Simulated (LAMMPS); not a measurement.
System: a melt made from Cu (fcc), 256 atoms, at 1490 K and 0 GPa, brought to that temperature within a few picoseconds.

Level of theory: classical MD, pair style eam, the elements' _smf7.eam files (smf7) (LAMMPS).

```yaml
state_found: liquid
density: 7.689 ± 0.002 g/cm³
volume_per_atom: 13.725 ± 0.004 Å³
enthalpy_per_atom: -2.9897 ± 0.0008 eV
first peak of g(r): 2.49 Å, height 2.7
coordination_number: 12.8 (counted to 3.50 Å)
most common Cu-Cu-Cu angle: in the 3° bin centred on 55.5° (mean of all 96°)
self-diffusion coefficient of Cu (not corrected for cell size; error set to 5 % at least): (4.1 ± 0.3) × 10^-5 cm²/s
mean_frequency_of_the_velocity_spectrum: 4.2 THz
cost: about 40 core-seconds (a rough figure)
```

Potential: the _smf7.eam files of the LAMMPS distribution; the Cu file's header cites Foiles, Phys Rev B 32, 7685 (1985).

States go by the mean squared displacement: a species diffuses where it passes 1.5 Å², still rises and gives D over 1e-6 cm²/s; a crystal has left its structure where atoms lie 0.35 Å off their sites on average or a cubic box changes its shape by 3 %.

The ± values are statistical; the model's systematic error is not in them.

| r (Å) | g(r) |
|---|---|
| 1.980 | 0.000 |
| 2.020 | 0.021 |
| 2.060 | 0.077 |
| 2.100 | 0.200 |
| 2.140 | 0.329 |
| 2.180 | 0.532 |
| 2.220 | 0.995 |
| 2.260 | 1.36 |
| 2.300 | 1.73 |
| 2.340 | 2.18 |
| 2.380 | 2.43 |
| 2.420 | 2.50 |
| 2.460 | 2.61 |
| 2.500 | 2.66 |
| 2.540 | 2.62 |
| 2.580 | 2.36 |
| 2.620 | 2.31 |
| 2.660 | 2.13 |
| 2.700 | 1.86 |
| 2.740 | 1.69 |
| 2.780 | 1.61 |
| 2.820 | 1.49 |
| 2.860 | 1.35 |
| 2.900 | 1.21 |
| 2.940 | 1.16 |
| 2.980 | 1.07 |
| 3.020 | 0.929 |
| 3.060 | 0.852 |
| 3.100 | 0.788 |
| 3.140 | 0.776 |
| 3.180 | 0.793 |
| 3.220 | 0.749 |
| 3.260 | 0.623 |
| 3.300 | 0.581 |
| 3.340 | 0.651 |
| 3.380 | 0.574 |
| 3.420 | 0.604 |
| 3.460 | 0.563 |
| 3.500 | 0.588 |
| 3.540 | 0.628 |
| 3.580 | 0.585 |
| 3.620 | 0.614 |
| 3.660 | 0.636 |
| 3.700 | 0.633 |
| 3.740 | 0.607 |
| 3.780 | 0.652 |
| 3.820 | 0.659 |
| 3.860 | 0.713 |
| 3.900 | 0.708 |
| 3.940 | 0.766 |
| 3.980 | 0.838 |
| 4.020 | 0.833 |
| 4.060 | 0.914 |
| 4.100 | 0.913 |
| 4.140 | 0.960 |
| 4.180 | 0.984 |
| 4.220 | 1.02 |
| 4.260 | 1.08 |
| 4.300 | 1.11 |
| 4.340 | 1.06 |
| 4.380 | 1.19 |
| 4.420 | 1.17 |
| 4.460 | 1.18 |
| 4.500 | 1.26 |
| 4.540 | 1.27 |
| 4.580 | 1.21 |
| 4.620 | 1.26 |
| 4.660 | 1.26 |
| 4.700 | 1.27 |
| 4.740 | 1.29 |
| 4.780 | 1.26 |
| 4.820 | 1.27 |
| 4.860 | 1.24 |
| 4.900 | 1.22 |
| 4.940 | 1.17 |
| 4.980 | 1.16 |
| 5.020 | 1.14 |
| 5.060 | 1.13 |
| 5.100 | 1.10 |
| 5.140 | 1.07 |
| 5.180 | 1.02 |
| 5.220 | 1.03 |
| 5.260 | 1.00 |
| 5.300 | 0.963 |
| 5.340 | 0.950 |
| 5.380 | 0.914 |
| 5.420 | 0.886 |
| 5.460 | 0.902 |
| 5.500 | 0.838 |
| 5.540 | 0.862 |
| 5.580 | 0.845 |
| 5.620 | 0.834 |
| 5.660 | 0.859 |
| 5.700 | 0.823 |
| 5.740 | 0.806 |
| 5.780 | 0.837 |
| 5.820 | 0.855 |
| 5.860 | 0.852 |
| 5.900 | 0.864 |
| 5.940 | 0.859 |
| 5.980 | 0.870 |
